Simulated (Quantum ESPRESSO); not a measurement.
Short convergence ladders for InP (R3m, 2 atoms in the cell)

```
CELL_PARAMETERS angstrom
      0.00000     2.92619     2.92619
      2.92619     0.00000     2.92619
      2.92619     2.92619     0.00000
ATOMIC_POSITIONS crystal
  In 0.00493 0.00493 0.00493
  P  0.25000 0.25000 0.25000
```

Base method: LDA (PZ), GBRV 1.5 ultrasoft (LDA) pseudopotentials (plane waves; Quantum ESPRESSO 7.5).

Base settings: ecutwfc = 40 Ry; ecutrho = 200 Ry; occupations = smearing; smearing = fd; degauss = 0.00147 Ry; potentials = {In: in_lda_v1.4.uspp.F.UPF, P: p_lda_v1.5.uspp.F.UPF}; K_POINTS = automatic 3 3 3 0 0 0; conv_thr = 1e-10 Ry; mixing_beta = 0.5.

The count of work is k-points × plane waves × bands × iterations; it is no time. Core times come from one kind of shared machine, to one figure; runs under 30 s give none.

**The cutoff for other potential files**

Level: DFT, LDA (PZ), plane waves, PSlibrary PAW (LDA) pseudopotentials.

In this ladder: pseudopotentials = {In: In.pz-dn-kjpaw_psl.1.0.0.UPF, P: P.pz-n-kjpaw_psl.1.0.0.UPF}. Moved along: ecutrho.

The second cell is the first with its lattice scaled by 0.98.

The mesh stays at the base's, so the ladder's end is converged at best in this setting alone.

Only quantities that move along the ladder and can be compared are tabulated; the gap is left out on so coarse a mesh.

| ecutwfc | free energy less the last step's (meV/atom) | energy of the compressed cell less the first (meV/atom) | pressure (GPa) | largest difference of a force vector from the last step's (eV/Å) | count of work / last |
|---|---|---|---|---|---|
| 22 Ry | 12287.74 | 147.32 | -365.29 | 0.024 | 0.095 |
| 28 Ry | 1701.15 | 51.92 | -71.56 | 0.005 | 0.14 |
| 35 Ry | 141.20 | 17.66 | -6.62 | 0.001 | 0.22 |
| 42 Ry | 61.39 | 23.57 | 0.18 | 0.000 | 0.27 |
| 50 Ry | 42.18 | 23.10 | -0.72 | 0.000 | 0.31 |
| 60 Ry | 9.69 | 23.39 | -0.20 | 0.000 | 0.42 |
| 75 Ry | 4.72 | 23.37 | 0.14 | 0.000 | 0.58 |
| 100 Ry | 0.00 | 23.37 | 0.17 | 0.000 | 1.0 |

Coarsest ecutwfc that holds the forces within 0.02 eV/Å of the last step, with all finer ones: 28 Ry, at 0.14 of the last step's count of work; the step before is off by 0.024 eV/Å.

Coarsest ecutwfc that holds the energy of the compressed cell less the first within 2 meV/atom of the last step, with all finer ones: 42 Ry, at 0.27 of the last step's count of work; the step before is off by 5.7 meV/atom.

Coarsest ecutwfc that holds the pressure within 0.1 GPa of the last step, with all finer ones: 75 Ry; the step before is off by 0.37 GPa.

At the lowest cutoff the pressure lies 365 GPa under the last step's, the usual sign of Pulay stress in an incomplete plane-wave basis.

**The relaxed cell against the cutoff**

On InP (F-43m, 2 atoms in the cell): atoms on their sites.

In this ladder: calculation = vc-relax; tprnfor = default; tstress = default. Moved along: ecutrho.

The mesh stays at the base's, so the ladder's end is converged at best in this setting alone.

Only quantities that move along the ladder and can be compared are tabulated; the gap is left out on so coarse a mesh.

```csv
ecutwfc,relaxed volume (Å³/atom),relaxation steps,core time / last (rough)
20 Ry,17.811,4,–
24 Ry,20.728,4,–
28 Ry,23.203,3,–
34 Ry,24.976,2,–
40 Ry,24.771,3,0.5
48 Ry,24.927,2,–
60 Ry,24.838,3,0.7
80 Ry,24.931,2,1
```

Coarsest ecutwfc that holds the relaxed volume within 0.125 Å³/atom: not settled: the last two steps still differ by 0.093 Å³/atom, over half the tolerance, so the ladder does not show it.

At the lowest cutoff the cell relaxes to a volume 29 % smaller than at the highest.

On the base run: the starting cell has typed, rounded lattice constants, without a prior relaxation at this level. Its lattice was rescaled by up to half a per cent. One atom was moved a little off its site on purpose.
